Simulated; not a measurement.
Base system: MgI2 in the CdI2 type structure (space group P-3m1, No. 164; a = 4.1244 Å, c = 6.8311 Å; layered, stacked along the Cartesian z axis). Axes: x lies along a and z along c of the hexagonal cell.

Calculations: PBE-D3(BJ)/PAW, no spin-orbit coupling.

Modification: the cell is scaled by 1.0100 in all directions, atoms relaxed at fixed cell.

Q: Predict the stress tensor and what it implies for the stiffness.

A: Stress of the strained cell less that of the base (GPa, compression positive):
```
  -0.65    0.00    0.00
   0.00   -0.65    0.00
   0.00    0.00   -0.31
```

Then B = −ΔP/(ΔV/V₀) with ΔV/V₀ = 0.0303 gives secant stiffness values (nonlinear terms included at this strain): B (at held cell shape, above the free-shape value) ≈ 18 GPa.

No phonon test of stability was made.
